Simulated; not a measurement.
Start of a relaxation of WSe2 on MoSe2 (MoSe2 trigonal-prismatic (1H); WSe2 trigonal-prismatic (1H); facing atoms over hollows or bridges; layers strained to one cell):

```yaml
crystal:
  lattice:
    - [3.28228, 0.00000, 0.00000]
    - [-1.64114, 2.84254, 0.00000]
    - [0.00000, 0.00000, 27.80000]
  atoms:
    - { symbol: Se, position: [0.66667, 0.33333, 0.32374] }
    - { symbol: Mo, position: [0.33333, 0.66667, 0.38381] }
    - { symbol: Se, position: [0.66667, 0.33333, 0.44388] }
    - { symbol: Se, position: [0.00000, 0.00000, 0.55540] }
    - { symbol: W, position: [0.33333, 0.66667, 0.61583] }
    - { symbol: Se, position: [0.00000, 0.00000, 0.67626] }
```

Computed with PBE (plane waves to 420 eV, PAW). No spin–orbit coupling; the runs are not spin-polarised. Its k-point mesh 12×12×1, Fermi–Dirac width 0.01 eV. A dipole correction is on.

Without a dispersion term the force test is met over a range of spacings. Held fixed: the whole cell; free forces relaxed under 0.012 eV/Å.

Question: What does it relax into, and how much energy is released?

Answer: The energy falls by 0.086 eV, and the end has space group P3m1, which the start had and the run cannot lower; the largest move of an atom within the cell is 0.761 Å (Se6).

```yaml
crystal:
  lattice:
    - [3.28228, 0.00000, 0.00000]
    - [-1.64114, 2.84254, 0.00000]
    - [0.00000, 0.00000, 27.80000]
  atoms:
    - { symbol: Se, position: [0.66667, 0.33333, 0.29639] }
    - { symbol: Mo, position: [0.33333, 0.66667, 0.35690] }
    - { symbol: Se, position: [0.66667, 0.33333, 0.41741] }
    - { symbol: Se, position: [0.00000, 0.00000, 0.58186] }
    - { symbol: W, position: [0.33333, 0.66667, 0.64274] }
    - { symbol: Se, position: [0.00000, 0.00000, 0.70362] }
```
